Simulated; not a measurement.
## How far PBE and PBEsol part for Mg2Si, uniaxial stress, 5 GPa tension along x

Start from Mg2Si (space group Fm-3m, No. 225; a = 6.3648 Å). Axes: x, y, z lie along the cube axes.

(Cell as relaxed with PBE.)

Levels (PAW): PBE (420 eV, spin-orbit coupling left out); PBEsol (420 eV, no spin-orbit coupling).

Each level relaxes its own structure.

```csv
base,PBE,PBEsol
volume per atom,21.49 Å³,21.10 Å³
lattice parameter a,6.365 Å,6.326 Å
band gap,0.22 eV,0.12 eV
```

Now apply this change: uniaxial stress, 5 GPa tension along x; all other stress components relax to zero.

```tsv
quantity	PBE	PBEsol
energy relative to the base (free energy F)	+17 meV/atom	+16 meV/atom
volume per atom	22.23 Å³	21.79 Å³
```

PBE's energy relative to the base lies 0.8 meV/atom above PBEsol's; PBE's volume per atom lies 0.44 Å³ above PBEsol's (2.0 %). Neither level is exact; PBEsol is the comparison here, not a measurement.

Load acts through the strain it causes; cell and atoms are relaxed under it. Beyond what the load breaks, stability against distortions was not tested. All final runs are without spin polarisation. The zero or small gap of Mg2Si can change with the level of theory.
